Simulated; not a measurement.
The structure below was relaxed with plane-wave PAW DFT at the r2SCAN level (unnamed code 500 eV), no spin-orbit coupling, at P = 4.2 GPa.

```xyz
1
Lattice="-1.5674 1.5674 1.5674 1.5674 -1.5674 1.5674 1.5674 1.5674 -1.5674" Properties=species:S:1:pos:R:3 pbc="T T T"
Mo     0.0000     0.0000     0.0000
```

**Question.** Find the space group and the Wyckoff positions.

**Answer.** Space group Im-3m (No. 229); a = 3.135 Å, b = 3.135 Å, c = 3.135 Å, α = 90.00°, β = 90.00°, γ = 90.00°

```tsv
atom	site	symmetry	x	y	z
Mo	2a	m-3m	0.0000	0.0000	0.0000
```

No symmetry-breaking start was tried, so stability is untested.
